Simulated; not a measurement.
```yaml
crystal:
  lattice:
    - [5.05062, -0.00040, 0.05988]
    - [-0.00026, 3.57122, 0.05280]
    - [1.21977, 1.95718, 31.70956]
  atoms:
    - { symbol: C, position: [0.08373, 0.55954, 0.07787] }
    - { symbol: C, position: [0.58309, 0.55959, 0.07791] }
    - { symbol: C, position: [0.33344, 0.32492, 0.07811] }
    - { symbol: C, position: [0.83341, 0.32907, 0.07806] }
    - { symbol: C, position: [0.34507, 0.07421, 0.04150] }
    - { symbol: C, position: [0.84449, 0.06548, 0.04388] }
    - { symbol: C, position: [0.59437, 0.87383, 0.04529] }
    - { symbol: C, position: [0.09296, 0.87423, 0.04520] }
    - { symbol: C, position: [0.55786, 0.51545, 0.15861] }
    - { symbol: C, position: [0.05786, 0.51548, 0.15861] }
    - { symbol: C, position: [0.80786, 0.26623, 0.15868] }
    - { symbol: C, position: [0.30784, 0.26618, 0.15862] }
    - { symbol: C, position: [0.82046, 0.04287, 0.11894] }
    - { symbol: C, position: [0.32048, 0.04303, 0.11873] }
    - { symbol: C, position: [0.07046, 0.79449, 0.11893] }
    - { symbol: C, position: [0.57040, 0.79466, 0.11896] }
    - { symbol: C, position: [0.03256, 0.46160, 0.23846] }
    - { symbol: C, position: [0.53256, 0.46160, 0.23846] }
    - { symbol: C, position: [0.28257, 0.21168, 0.23846] }
    - { symbol: C, position: [0.78256, 0.21167, 0.23848] }
    - { symbol: C, position: [0.29520, 0.98885, 0.19856] }
    - { symbol: C, position: [0.79519, 0.98878, 0.19861] }
    - { symbol: C, position: [0.54521, 0.73904, 0.19858] }
    - { symbol: C, position: [0.04519, 0.73903, 0.19858] }
    - { symbol: C, position: [0.50729, 0.40715, 0.31826] }
    - { symbol: C, position: [0.00730, 0.40715, 0.31826] }
    - { symbol: C, position: [0.75730, 0.15734, 0.31827] }
    - { symbol: C, position: [0.25730, 0.15741, 0.31823] }
    - { symbol: C, position: [0.76992, 0.93451, 0.27838] }
    - { symbol: C, position: [0.26993, 0.93452, 0.27836] }
    - { symbol: C, position: [0.01992, 0.68459, 0.27837] }
    - { symbol: C, position: [0.51993, 0.68458, 0.27838] }
    - { symbol: C, position: [0.98207, 0.35167, 0.39791] }
    - { symbol: C, position: [0.48213, 0.35151, 0.39789] }
    - { symbol: C, position: [0.23209, 0.10330, 0.39790] }
    - { symbol: C, position: [0.73204, 0.10314, 0.39810] }
    - { symbol: C, position: [0.24465, 0.87996, 0.35816] }
    - { symbol: C, position: [0.74467, 0.88001, 0.35822] }
    - { symbol: C, position: [0.49465, 0.63073, 0.35823] }
    - { symbol: C, position: [0.99465, 0.63071, 0.35823] }
    - { symbol: C, position: [0.45817, 0.27243, 0.47158] }
    - { symbol: C, position: [0.95963, 0.27199, 0.47163] }
    - { symbol: C, position: [0.70756, 0.07180, 0.47536] }
    - { symbol: C, position: [0.20810, 0.08069, 0.47297] }
    - { symbol: C, position: [0.71912, 0.82134, 0.43872] }
    - { symbol: C, position: [0.21917, 0.81713, 0.43878] }
    - { symbol: C, position: [0.96883, 0.58667, 0.43897] }
    - { symbol: C, position: [0.46949, 0.58656, 0.43894] }
    - { symbol: Zr, position: [0.66851, 0.96025, 0.55732] }
    - { symbol: Zr, position: [0.16405, 0.43279, 0.59972] }
    - { symbol: O, position: [0.44197, 0.46968, 0.54715] }
    - { symbol: O, position: [0.92467, 0.46768, 0.54984] }
    - { symbol: O, position: [0.38547, 0.92732, 0.60598] }
    - { symbol: O, position: [0.89115, 0.92362, 0.61005] }
    - { symbol: Zr, position: [0.75183, 0.87870, 0.67594] }
    - { symbol: Zr, position: [0.25253, 0.34716, 0.72221] }
    - { symbol: O, position: [0.54812, 0.38203, 0.67108] }
    - { symbol: O, position: [0.04501, 0.38467, 0.66742] }
    - { symbol: O, position: [0.45867, 0.84344, 0.72768] }
    - { symbol: O, position: [0.96296, 0.84225, 0.72939] }
    - { symbol: Zr, position: [0.80061, 0.79774, 0.79446] }
    - { symbol: Zr, position: [0.30125, 0.26621, 0.84070] }
    - { symbol: O, position: [0.59433, 0.30149, 0.78893] }
    - { symbol: O, position: [0.09005, 0.30265, 0.78726] }
    - { symbol: O, position: [0.50501, 0.76292, 0.84554] }
    - { symbol: O, position: [0.00816, 0.76033, 0.84924] }
    - { symbol: Zr, position: [0.88931, 0.71215, 0.91698] }
    - { symbol: Zr, position: [0.38482, 0.18470, 0.95935] }
    - { symbol: O, position: [0.66807, 0.21769, 0.91070] }
    - { symbol: O, position: [0.16248, 0.22144, 0.90660] }
    - { symbol: O, position: [0.61114, 0.67549, 0.96948] }
    - { symbol: O, position: [0.12844, 0.67753, 0.96684] }
```

The first 48 atoms are the substrate (C-dia), the rest the film (ZrO2-t).

These are PBE (plane waves to 420 eV, PAW) values and carry that method's errors. Scalar-relativistic, without spin–orbit coupling; PBE gaps are too small against experiment. Its k-point mesh 5×7×1, Fermi–Dirac width 0.05 eV.

### Question
Describe the geometry and bonding at the interfaces, and say whether the stack keeps a magnetic moment.

### Answer
A periodic stack without vacuum, tetragonal ZrO2 (1 0 0) on diamond (1 1 0) (film cut from the tetragonal phase and strained to the substrate; on relaxing it left the ideal tetragonal structure, its Zr planes pairing up along the normal): substrate slab C48, film Zr8O16, surface cells [[0, 2], [-1, 0]] and [[0, 1], [-1, 0]], film strained by -4.4 and -1.4 %, faces C/C and OZr/OZr as cut (like faces can put a slab off its formula).
| Quantity | Result |
|---|---|
| interface area | 18.0 Å² |
| period | 31.66 Å |
| gaps between the outermost planes at the two interfaces | 2.27 and 2.28 Å |
| C–Zr contacts across the interfaces within 1.22 times the sum of covalent radii | 2, mean 2.61 Å |
| spin-polarised check at this geometry | falls back to no moment |
